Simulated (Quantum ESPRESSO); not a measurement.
A working Quantum ESPRESSO input for LaB₆ (Pm-3m, 7 atoms in the cell) (DFT, PBE, plane waves, GBRV 1.5 ultrasoft (PBE) pseudopotentials):

```fortran
&CONTROL
   calculation = 'scf'
   prefix = 'pwscf'
   outdir = './work'
   pseudo_dir = './'
   tprnfor = .true.
   tstress = .true.
/
&SYSTEM
   ibrav = 0
   nat = 7
   ntyp = 2
   ecutwfc = 40
   ecutrho = 200
   occupations = 'smearing'
   smearing = 'marzari-vanderbilt'
   degauss = 0.019992
/
&ELECTRONS
   conv_thr = 1.0e-11
   mixing_beta = 0.4
/
ATOMIC_SPECIES
La   138.9055  la_pbe_v1.uspp.F.UPF
B     10.8100  b_pbe_v1.4.uspp.F.UPF
ATOMIC_POSITIONS {crystal}
La    0.0000000000    0.0000000000    0.0000000000
B     0.8001200000    0.5000000000    0.5000000000
B     0.1998800000    0.5000000000    0.5000000000
B     0.5000000000    0.8001200000    0.5000000000
B     0.5000000000    0.1998800000    0.5000000000
B     0.5000000000    0.5000000000    0.8001200000
B     0.5000000000    0.5000000000    0.1998800000
K_POINTS {automatic}
5 5 5  0 0 0
CELL_PARAMETERS {angstrom}
   4.2244500000     0.0000000000     0.0000000000
   0.0000000000     4.2244500000     0.0000000000
   0.0000000000     0.0000000000     4.2244500000
```

The run converged in 19 iterations: free energy E − TS -1921.2305 eV; Fermi level (on the code's own zero) 11.60 eV; pressure -8.16 GPa; largest force (vector length) 0.168 eV/Å. Each of these slips is then made, one at a time:

(1)
```diff
-   nat = 7
+   nat = 8
+B     0.4818400000    0.2419850000    0.5117820000
```

(2)
```diff
-ATOMIC_POSITIONS {crystal}
+ATOMIC_POSITIONS {direct}
```

Q: Predict the outcome of each change.

A: 
(1) An extra B atom almost on top of the one at (0.5, 0.19988, 0.5), though not at exactly the same position. The run converged in 19 iterations without an error; against the sound input the pressure goes from -8.16 to 419.4 GPa and the largest force goes from 0.168 to 3019 eV/Å.

(2) A value that the program does not know. The program stopped before any SCF iteration.
```
Error in routine read_cards (1):
unknown option for ATOMIC_POSITION: ATOMIC_POSITIONS {DIRECT}
```

The starting cell comes from a database of computed structures (which also holds hypothetical and non-ambient phases and stackings), without a prior relaxation at this level. Its lattice was rescaled by a random factor within 2.5 % of one. In the base run, with a pressure of about -8 GPa the cell is away from its equilibrium volume at this level.

Left out of this page: 3 runs of the series outside the window shown, repeating another row's setting, or not comparable.
